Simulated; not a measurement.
## InN, response to strain

Take InN in the wurtzite structure (space group P6_3mc, No. 186; a = 3.5809 Å, c = 5.7882 Å) as the base.

Strains are applied to the cell and any free atomic positions relax.

Level of theory: plane-wave PAW DFT at the PBE level (unnamed code 420 eV), without spin-orbit coupling, earlier PAW set.

Computed cases, in order: isotropic strain −5.62 %; isotropic strain −4.52 %; isotropic strain −2.54 %; isotropic strain −1.99 %; isotropic strain −1.10 %; the unstrained base.

Problem. Between which two neighbouring cases does the band gap open or close?

Solution. Between isotropic strain −4.52 % (0.09 eV) and isotropic strain −2.54 % (zero). The whole series: isotropic strain −5.62 %: 0.18 eV; isotropic strain −4.52 %: 0.09 eV; isotropic strain −2.54 %: zero; isotropic strain −1.99 %: zero; isotropic strain −1.10 %: zero; the unstrained base: zero.

The mesh was chosen for an insulator and is coarse for the gapless case. No phonon test of stability was made. The final runs are not spin-polarised. The zero or small gap of InN can change with the level of theory.
